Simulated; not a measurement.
Consider this model of amorphous Si45N60.

```
N4Si3
1.0
   10.53615     0.08750     0.09486
    0.08750    10.65998     0.04561
    0.09486     0.04561    10.59438
Si N
45 60
Cartesian
  8.44827   7.50248   6.59177
  1.31099   5.78506   8.95868
  5.62916   8.72003   2.38400
  1.33263   7.48047   6.53947
  3.12817   7.96910   1.94332
  4.91990   8.96863  10.05972
  4.15399   6.31586   9.31479
 10.14827   0.26953   3.67039
  5.43905   0.77094   8.74452
  0.71772   0.12965   6.41934
  2.96703   3.68308   3.60919
  9.74049   8.44512   9.12110
  7.94252   9.74387   3.05827
  7.15073   7.27809   9.16091
  9.65110   4.60116   2.92732
  9.74308   5.64658   5.57870
  7.82742   6.61675   3.28630
  2.14976   4.57913   6.63498
  1.80707   5.25531   0.90123
  5.51158   5.22758   4.48254
  6.24947   1.72941   6.62866
  4.89774   1.60706   3.40880
  3.41291   1.70986   5.83849
  3.91309   7.73780   4.99065
  3.01622   0.73777   9.17252
  3.07816   9.98230   6.68627
  0.78895   2.12599   1.61596
  5.71364   4.12557   2.43315
  8.32407   0.46959   5.33707
  8.82391   3.00703   0.34047
  5.86201  10.02187   5.93211
 10.22486   3.13942   7.90373
  6.45149   4.87033  10.47564
  4.20086   3.37141   8.20116
  7.71197  10.06286   8.91570
  7.85359   2.33570   2.97638
 10.45981   0.84654   9.40946
  6.34457   0.94556   0.91878
  8.00614   3.61120   5.55264
  3.83736   2.77374   0.70986
  1.67227   6.06071   3.93165
  2.05078   8.76403   9.77224
  5.85332   5.65747   6.88451
  9.19059   5.91549   0.39229
  0.68199  10.16611   1.52808
  4.65706   1.51600   1.60386
  0.94523   4.25986   7.94852
  5.21865   3.94099   0.75750
  4.34950   4.60204   3.34125
  2.80333   5.56143  10.05979
 10.21092   6.98440   6.56213
  6.45755  10.34807   2.22789
  0.96922   0.81672   2.78771
  3.75212   0.64008   7.57844
  6.54584   5.48639   3.09588
  3.24152   3.20113   6.78235
 10.60199   5.48305   4.07116
  8.99196   5.99823   2.11753
 10.02775   3.35996   1.72295
  4.46204  10.60774   9.93760
  6.40277   4.36593   5.79251
  0.38967   0.93841   0.42519
  4.40819   9.05896   6.03982
  9.33389   4.15456   6.51190
  2.19198   0.53091   5.65605
  0.81401   7.69644   9.16376
  8.74018   7.19121   9.91292
  1.72385  10.41119   9.27108
  7.34965   9.77067   5.06250
  6.81003   0.73833   9.83981
  8.10216   4.60386  10.62713
  7.21182   8.13920   2.84193
  2.16603   7.38551   4.93277
  4.95919   6.43914   5.53471
  5.63515   2.43913   8.03991
  9.40739  10.12408   9.63745
  2.22123   6.35181   2.25163
  1.54202   9.17114   6.85917
  4.72208   5.07819   8.14178
  6.53424   8.83638   9.44603
  3.46052   2.49093   9.65025
  5.89200   6.35476   9.99883
  6.52653  10.71001   7.45691
 10.08092  10.72648   5.41711
  2.22623   6.22135   7.37597
  8.60872   3.61076   3.89311
  8.30891   6.59482   5.00197
  3.42378   2.15597   4.08655
  8.66472   8.81157   7.73303
  4.64296   8.27479   1.04887
  7.71148   2.05104   1.27581
  3.66651   8.03419   9.25909
  6.22104   2.70070   3.36278
  0.20321   1.32454   7.58706
  5.15755   1.02067   5.33794
  2.30530   3.43540   1.69336
  0.40124   5.41559  10.57568
  7.12765   6.66640   7.51026
  7.80509   1.95469   6.04143
  9.58222   2.53636   9.45400
  4.18309   8.29045   3.37189
  9.80018   9.65080   2.60004
  1.91685   8.96408   1.04175
  2.23467   4.62821   4.83872
  8.45014   0.84736   3.61121
```

Methods: PBE, scalar-relativistic without spin-orbit coupling; r2SCAN, scalar-relativistic without spin-orbit coupling. Neutral PBE cell, which sets pressure and energy (the geometry was relaxed at the zone centre): sampling: a 2×2×2 Γ-centred mesh; Fermi-Dirac width 0.02 eV; no spin polarisation.

A CHGNet melt-quench gave the starting glass, which DFT then relaxed. N atoms were pushed apart during the dynamics, to hinder bonds among them. The hot cell started wider than the set density and was brought back towards it in steps. It is the lowest in DFT energy of 2 quenches. It is a model cell: composition and starting density were chosen by hand, and all elements were melted together. No dispersion term was used. The quench was far faster than any real one, so the model tends to hold more defects than a real film. A cell of this size samples the disorder only roughly. The volume was held where the preparation left it and the shape relaxed.

**Question.** Give the pressure, the energy against reference phases and the spacing of the highest filled and lowest empty levels.

**Answer.** 
```yaml
Pressure on a 2×2×2 Γ-centred mesh: -2.49 GPa
Largest force and stress component on that mesh (the relaxation ran on the zone centre alone): 0.07 eV/Å and 2.5 GPa
Energy relative to beta Si3N4 (lowest mix at this level among the phases computed, not always the ambient ones): 0.396 eV/atom
Gap between localised states on a 2×2×2 Γ-centred mesh (PBE): 1.84 eV
Gap between localised states at the zone centre (PBE): 1.89 eV
Gap between localised states at the zone centre (r2SCAN): 2.27 eV
Distance between the nearest levels spread over more than a fifth of the atoms or a third of the atoms of their main element (six at least) (PBE, zone centre): 3.09 eV
```

**Question.** At PBE and the zone centre, how localised are the states just below and above the Fermi level (participation number: the atoms over which a state spreads)?

**Answer.** The highest filled state is spread over 6.9 atoms' worth, largest on N68, with weights by element (charge in smoothed Voronoi cells) N 0.89, Si 0.11. The lowest empty state is spread over 13.7 atoms' worth, largest on Si22, with weights by element (charge in smoothed Voronoi cells) Si 0.52, N 0.48.

At PBE the levels at both edges of the gap are localised (band-tail or defect states), and the nearest spread-out levels lie 3.1 eV apart at the zone centre.

Neighbours within Si-Si 2.60 Å, Si-N 2.22 Å, N-N 1.70 Å count as bonded. Two cations that share two anions don't count as bonded, nor two that share one unless they lie closer than Si-Si 2.38 Å.

A PBE run started with 1 μB on atoms that lack a bond or may hold spare charge lost its moments; other starts weren't tried.
